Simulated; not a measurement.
## Na2Te: energy against strain

Na2Te (antifluorite, Fm-3m, 31.705 Å³/atom and stress up to 0.01 GPa in the relaxed cell) under an equal strain ε in the (111) plane with the normal axis free, as in a coherent film. PBEsol in a plane-wave DFT program (PAW, default set), 420 eV, 8×8×8 Γ-centred mesh, Fermi-Dirac smearing 0.05 eV; ions are relaxed, or left where forces stay under 0.02 eV/Å, within the symmetry of each cell.

Here s stands for strain and y for E less E0.

```csv
strain (%),E less E0 (meV/atom)
-2.50,?
-1.25,1.30
-0.83,0.57
-0.42,0.15
0.00,0.00
0.42,0.13
0.83,0.52
1.25,1.18
```

Fit y of the 7 rows that show it with a parabola. Least squares gives y = 0.000 - 0.0412·s + 0.7936·s². Residuals (row less fit): 0.009, -0.011, -0.007, 0.000, 0.007, 0.007, -0.008; standard error 0.010 (degrees of freedom: 4). The quadratic coefficient over the volume, 0.7936 meV × 10⁴ × 0.1602 / 31.705 Å³, is the biaxial elastic modulus of this plane = 40.1 ± 0.3 GPa (± standard error of the fit, which holds the terms cut off).

Problem. What does the fit predict for y at s = -2.50, and how far is the calculated value from it?

Solution. y = 0.000 - 0.0412 × (-2.50) + 0.7936 × (-2.50)² = 5.063 meV/atom. The calculation gives 5.29 meV/atom, 0.227 meV/atom above the prediction (4.3 % of the range of y in the table). The row lies outside the fitted rows, so this is an extrapolation. From the scatter of the fitted rows alone, a prediction at this place has a standard error of 0.040 meV/atom, so the miss is 5.7 times that.

A polynomial of degree 3 through the 12 other runs of the series gives 5.29 there, so most of the miss is curvature that the fit leaves out. The start is a measured cell from the literature; how it stands against other phases or cation orders wasn't checked. Spin-orbit coupling is left out, which can shift these values for the heavy elements here. Rows are the converged runs of the series near zero and its far end, less any whose ions stayed unrelaxed beside relaxed ones; series whose fitted rows scatter by over a few per cent of the range, as at a crossing or softening among them, aren't shown in this form. Most that stay on the fit to the last digits aren't either.
